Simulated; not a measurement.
MgZnS2 (model structure, started from the ScAlN2 type, P3m1, No. 156, 4 atoms in the cell), treated with dielectric-dependent PBEsol hybrid (plane waves, PAW).

Numerical settings: plane-wave cutoff 460 eV, 9×9×4 k mesh (along the axes of the cell as run), Fermi–Dirac smearing 0.01 eV, exact-exchange fraction 0.197 as found, scalar-relativistic PAW data made under PBE.

Cell (relaxed with PBEsol):

```cif
data_MgS2Zn
_chemical_formula_sum 'Mg1 S2 Zn1'
_space_group_name_H-M_alt 'P3m1'
_space_group_IT_number 156
_space_group_name_Hall 'P 3 -2"'
_cell_length_a 3.89107
_cell_length_b 3.89107
_cell_length_c 6.36361
_cell_angle_alpha 90.000
_cell_angle_beta 90.000
_cell_angle_gamma 120.000
loop_
_atom_site_label
_atom_site_type_symbol
_atom_site_symmetry_multiplicity
_atom_site_Wyckoff_symbol
_atom_site_fract_x
_atom_site_fract_y
_atom_site_fract_z
_atom_site_occupancy
Mg1 Mg 1 b 0.33333 0.66667 0.00435 1
S1 S 1 b 0.33333 0.66667 0.39052 1
Zn1 Zn 1 c 0.66667 0.33333 0.50523 1
S2 S 1 c 0.66667 0.33333 0.86990 1
```

Question: Estimate the band gap that the calculation returns.

Answer: 
- band gap = 3.84 eV (on the SCF k mesh)

Note: the relaxation could raise the start's symmetry but not lower it, so the cell can be a saddle point; cell and atoms aren't relaxed at this level (pressure -0.2 GPa).

The computed numbers hold no vibrational or temperature effects.

A model structure was made by putting elements into a prototype or built by hand; it is no filed structure, need not be a known phase, and can be a saddle point held by its symmetry.
